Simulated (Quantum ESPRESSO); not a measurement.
## Convergence study of the plane-wave cutoff for KZnF3 (P4mm, 5 atoms in the cell)

```
CELL_PARAMETERS angstrom
      4.06215     0.00000     0.00000
      0.00000     4.06215     0.00000
      0.00000     0.00000     4.06215
ATOMIC_POSITIONS crystal
  K  0.00000 0.00000 0.01231
  Zn 0.50000 0.50000 0.50000
  F  0.50000 0.00000 0.50000
  F  0.00000 0.50000 0.50000
  F  0.50000 0.50000 0.00000
```

Computed with PBE, PSlibrary PAW (PBE) pseudopotentials (plane waves; Quantum ESPRESSO).

Base settings: ecutwfc = 55 Ry; ecutrho = 385 Ry; occupations = smearing; smearing = fd; degauss = 0.000734986 Ry; K_POINTS = automatic 2 2 2 0 0 0; conv_thr = 1e-10 Ry.

Moved along: ecutrho.

The second cell is the first with its lattice scaled by 0.98.

The mesh stays at the base's, so the ladder's end is converged at best in this setting alone.

Only quantities that move along the ladder and can be compared are tabulated; the gap is left out on so coarse a mesh.

The count of work is k-points × plane waves × bands × iterations; it is no time. 

The starting cell has typed, rounded lattice constants, without a prior relaxation at this level. Its lattice was rescaled by up to half a per cent. One atom was moved a little off its site on purpose. In the base run, with a pressure of about 3 GPa the cell is away from its equilibrium volume at this level. The mesh is very coarse (it stands for a supercell whose shortest vector is 8 Å): a converged loop gives no converged values here.

| ecutwfc | free energy less the last step's (meV/atom) | energy of the compressed cell less the first (meV/atom) | pressure (GPa) | largest difference of a force vector from the last step's (eV/Å) | count of work / last |
|---|---|---|---|---|---|
| 19 Ry | 14594.34 | 171.84 | -571.18 | 0.087 | 0.050 |
| 22 Ry | 6421.39 | -182.99 | -301.33 | 0.030 | 0.066 |
| 25 Ry | 2826.99 | 210.46 | -155.97 | 0.026 | 0.076 |
| 28 Ry | 1230.86 | 103.83 | -77.96 | 0.016 | 0.098 |
| 30 Ry | 661.27 | 42.63 | -44.97 | 0.003 | 0.10 |
| 33 Ry | 255.91 | 22.46 | -16.98 | 0.001 | 0.13 |
| 38 Ry | 70.23 | 34.14 | -0.09 | 0.000 | 0.15 |
| 44 Ry | 41.22 | 33.73 | 3.53 | 0.000 | 0.19 |
| 50 Ry | 32.44 | 33.65 | 3.19 | 0.000 | 0.23 |
| 55 Ry | 22.74 | 32.95 | 3.05 | 0.000 | 0.27 |
| 61 Ry | 12.69 | 33.35 | 3.27 | 0.001 | 0.32 |
| 66 Ry | 7.63 | 33.24 | 3.54 | 0.000 | 0.35 |
| 74 Ry | 4.21 | 33.48 | 3.77 | 0.000 | 0.42 |
| 82 Ry | 2.88 | 33.37 | 3.83 | 0.000 | 0.49 |
| 96 Ry | 1.57 | 33.38 | 3.85 | 0.000 | 0.62 |
| 110 Ry | 0.71 | 33.38 | 3.86 | 0.000 | 0.76 |
| 132 Ry | 0.00 | 33.38 | 3.89 | 0.000 | 1.0 |

State of the free energy at the end of the ladder: still drifting one way, by 1.6 meV/atom over the last two steps, so the last step is no safe reference.

Coarsest ecutwfc that holds the energy of the compressed cell less the first within 0.5 meV/atom of the last step, with all finer ones: 44 Ry, at 0.19 of the last step's count of work; the step before is off by 0.75 meV/atom.

Coarsest ecutwfc that holds the forces within 0.02 eV/Å of the last step, with all finer ones: 28 Ry, at 0.098 of the last step's count of work; the step before is off by 0.026 eV/Å.

The energy difference between the two cells stays within 1 meV/atom of the last step's from 38 Ry on, the total only from 110 Ry on: much of the error is common to both cells and cancels.

At the lowest cutoff the pressure lies 575 GPa under the last step's, the usual sign of Pulay stress in an incomplete plane-wave basis.
